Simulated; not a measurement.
## A computed series for BaF2: thickness series

Start from BaF$_{2}$ in the fluorite structure (space group Fm-3m, No. 225; a = 6.1374 Å). Axes: x, y, z lie along the cube axes.

Free-standing slabs (3 atom(s) a layer) normal to [111] with 15 Å of vacuum; in-plane cell held at bulk.

Level of theory: PBEsol (PAW, no spin-orbit coupling).

Notes on the quantities. excess energy per area of both faces: slab less bulk energy over the cell's area: twice a surface energy.

```json
[
 {"change": "base", "smallest direct gap": "6.95 eV", "band gap": "6.83 eV", "excess energy per area of both faces": "–"},
 {"change": "1 layer", "smallest direct gap": "–", "band gap": "5.88 eV", "excess energy per area of both faces": "–"},
 {"change": "2 layers", "smallest direct gap": "6.34 eV", "band gap": "6.25 eV", "excess energy per area of both faces": "0.60 J/m²"},
 {"change": "3 layers", "smallest direct gap": "6.34 eV", "band gap": "6.31 eV", "excess energy per area of both faces": "0.61 J/m²"},
 {"change": "4 layers", "smallest direct gap": "6.38 eV", "band gap": "6.35 eV", "excess energy per area of both faces": "0.61 J/m²"},
 {"change": "5 layers", "smallest direct gap": "6.39 eV", "band gap": "6.36 eV", "excess energy per area of both faces": "0.61 J/m²"},
 {"change": "6 layers", "smallest direct gap": "6.40 eV", "band gap": "6.37 eV", "excess energy per area of both faces": "0.61 J/m²"}
]
```

Slab and bulk use different k-meshes, which limits the precision of the excess energy. No phonon test of stability was made.
